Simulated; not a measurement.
The reference is InAs in the zinc blende structure (space group F-43m, No. 216; a = 6.186 Å). Axes: x, y, z lie along the cube axes.

Computed with Kohn–Sham DFT with the PBE functional, run with PAW and 420 eV plane waves, without spin-orbit coupling.

The change: a pure shear with ε_xy = ε_yx = 0.0143; the atoms relax in the strained cell.

Problem. Predict the new valley order.

Solution. The valley order (the lowest conduction-band minima on the path, energy above the VBM, named in the base's zone) is Γ 0.02 eV; L along [1-1-1] 0.64 eV; L along [111] 0.86 eV; X along [001] 1.51 eV.

Problem. Predict the new energy relative to the base.

Solution. The energy grows by 2.5 meV/atom.

No phonon test of stability was made. The final runs are not spin-polarised.
